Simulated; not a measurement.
A bare W wire along [111], 7 atoms a period, stretched and compressed along its axis from its relaxed period of 2.679 Å, atoms relaxed at each length.

Level of theory: PBE (plane waves to 420 eV, PAW). Mesh 1×1×22. No spin polarisation, so a magnetic state wasn't tested. It repeats along c; a and b span vacuum. An idealised model, cut from the bulk lattice. It keeps the symmetry and period of its start, so it need not be a minimum against all distortions. Values not marked SOC lack spin–orbit coupling. Buckling under compression is shut out by symmetry and the short period. Energies are free energies at a Fermi–Dirac width of 0.05 eV, from the unstrained cell.

```tsv
strain (%)	energy (meV a period)	axial force (nN)
-3.0	…	…
-1.5	+27	-2.26
0.0	0	-0.01
+1.5	+23	+1.83
+3.0	+90	+3.54
+6.0	…	…
```

Q: Some entries are withheld; supply them.

A: 
- -3.0, energy (meV a period): +113
- -3.0, axial force (nN): -4.85
- +6.0, energy (meV a period): +342
- +6.0, axial force (nN): +6.36
